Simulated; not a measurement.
Consider MgS in the rock salt structure (space group Fm-3m, No. 225; a = 5.182 Å). Axes: x, y, z lie along the cube axes.

Structures relaxed with PBEsol, PAW, 420 eV (spin-orbit coupling left out).

Base:

Simulated powder pattern, Cu Kα1, λ = 1.54056 Å (kinematic, ideal powder, no thermal factors, no anomalous dispersion; the 14 strongest lines at most, above 2 %, up to 2θ = 90°):

```json
[
 {"2θ (°)": "29.84", "I/Imax (%)": "3.7", "hkl": "(111)"},
 {"2θ (°)": "34.59", "I/Imax (%)": "100", "hkl": "(200)"},
 {"2θ (°)": "49.72", "I/Imax (%)": "66", "hkl": "(220)"},
 {"2θ (°)": "61.99", "I/Imax (%)": "22", "hkl": "(222)"},
 {"2θ (°)": "72.97", "I/Imax (%)": "9.8", "hkl": "(400)"},
 {"2θ (°)": "83.33", "I/Imax (%)": "27", "hkl": "(420)"}
]
```

Now apply this change: tensile biaxial strain of 0.99 % in the plane normal to [110], as in epitaxy on a mismatched substrate; the out-of-plane cell vector and the atoms relax.

Where do the lines fall after the change?


Simulated powder pattern, Cu Kα1, λ = 1.54056 Å (kinematic, ideal powder, no thermal factors, no anomalous dispersion; the 14 strongest lines at most, above 2 %, up to 2θ = 90°):

```tsv
2θ (°)	I/Imax (%)	hkl
29.54	2.8	(011)
29.85	2.7	(101)
34.24	51	(002)
34.51	100	(110)
49.20	17	(020)
49.41	67	(112)
50.00	16	(200)
61.31	17	(022)
62.00	16	(202)
72.14	5.0	(004)
72.78	9.8	(220)
82.49	21	(114)
82.95	14	(222)
83.72	6.7	(310)
```

The indices refer to each structure's own conventional cell; one index is shown for lines that coincide. The space group is now Immm (No. 71).

A biaxial case was relaxed in a doubled cell and then solved in the primitive one. Stability against distortions was not tested.
